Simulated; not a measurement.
An input for the program (LDA) and the part of its output that reports the quasi-harmonic study. Lengths are of the primitive cell. Dynamical quadrupoles are not included, which affects long acoustic waves in this non-centrosymmetric crystal. The pressure is 15 GPa. The structure is held there; whether it is the stable one at that pressure was not tested.

Input:
```yaml
crystal:
  lattice:
    - [0.0, 2.1903007928, 2.1903007928]
    - [2.1903007928, 0.0, 2.1903007928]
    - [2.1903007928, 2.1903007928, 0.0]
  atoms:
    - { symbol: P, position: [0.25, 0.25, 0.25] }
    - { symbol: B, position: [0.0, 0.0, 0.0] }
kpoints:
  mp_grid: { grid: [12, 12, 12] }
hamiltonian:
  xc: lda
  pseudopotentials: { kind: paw }
scf:
  occupations: { method: fixed }
phonons:
  method: dfpt
  qmesh: [6, 6, 6]
  temperatures: { t_max: 1000, t_step: 25 }
  thermal_expansion: { pressure: 15 }
checkpoint:
  write: run
```

```
--- Thermal expansion: 10 cells in 3 rounds, 15 GPa ---
  no lower state was reached at cell 4
  without vibrations: a 3.09750, b 3.09750, c 3.09750 Å, V 21.0144 Å³, B 229.77 GPa
  at 0 K: a 3.10495, b 3.10495, c 3.10495 Å, V 21.1666 Å³, B 226.34 GPa
  zero-point expansion: a +0.241, b +0.241, c +0.241, V +0.724 %
      T/K        a/Å        b/Å        c/Å       V/Å³ | expansion of a, b, c, V (1e-6/K)   | that of V in the mean from 25 °C | C_P, C_V (J/mol K of the cell) | B_T, B_S (GPa)
     0.00    3.10495    3.10495    3.10495    21.1666 |    0.00    0.00    0.00    0.00 |    1.80 |     0.000     0.000 |   226.34   226.34
   100.00    3.10496    3.10496    3.10496    21.1668 |    0.13    0.13    0.13    0.39 |    2.66 |     5.512     5.512 |   226.30   226.31
   200.00    3.10510    3.10510    3.10510    21.1696 |    0.85    0.85    0.85    2.54 |    4.03 |    17.422    17.418 |   226.01   226.06
   298.15    3.10551    3.10551    3.10551    21.1779 |    1.83    1.83    1.83    5.49 |       - |    27.163    27.137 |   225.38   225.59
   375.00    3.10603    3.10603    3.10603    21.1885 |    2.47    2.47    2.47    7.42 |    6.50 |    32.771    32.712 |   224.72   225.12
   475.00    3.10690    3.10690    3.10690    21.2063 |    3.09    3.09    3.09    9.26 |    7.58 |    37.808    37.692 |   223.74   224.43
   575.00    3.10792    3.10792    3.10792    21.2274 |    3.50    3.50    3.50   10.51 |    8.43 |    41.111    40.931 |   222.69   223.68
   675.00    3.10906    3.10906    3.10906    21.2507 |    3.79    3.79    3.79   11.38 |    9.11 |    43.341    43.093 |   221.61   222.88
   775.00    3.11027    3.11027    3.11027    21.2756 |    4.00    4.00    4.00   12.01 |    9.67 |    44.902    44.587 |   220.50   222.06
   875.00    3.11155    3.11155    3.11155    21.3017 |    4.16    4.16    4.16   12.49 |   10.13 |    46.038    45.654 |   219.38   221.22
   975.00    3.11286    3.11286    3.11286    21.3287 |    4.29    4.29    4.29   12.86 |   10.52 |    46.892    46.440 |   218.25   220.37
  1000.00    3.11320    3.11320    3.11320    21.3356 |    4.31    4.31    4.31   12.94 |   10.61 |    47.073    46.604 |   217.96   220.16
  the static fit leaves 0.000 meV an atom of the energies and, of the stresses, 0.000 GPa of each cell's largest along a strain (root mean squares over the cells), whose Pulay part it has at -0.022 GPa
  vibrations' free energy: its fit passes through its cells
  the electrons' free energy at temperature is in it; its fit leaves 0.0000 meV an atom at the most
  free energies summed between the sampled wave vectors
  estimated error of the fitted expansion in any direction: up to 0.021e-6/K, at 1000 K, with few degrees of freedom (an estimate, not a bound: it was exceeded on models of known expansion)
  by sums over the sampled wave vectors an expansion of the volume parts by up to 0.07e-6/K
  by a static energy of one degree less an expansion of the volume parts by up to 0.00e-6/K
  band gaps on the cells' k-points are 1.009 to 1.090 eV
```

Warnings of the run: phonon_interpolation_lacks_quadrupole_term, thermal_expansion_settings.

Cost: very roughly 70 core-minutes.

No phase change or melting is allowed for: the numbers belong to this structure as given.

The program is an electronic-structure code.
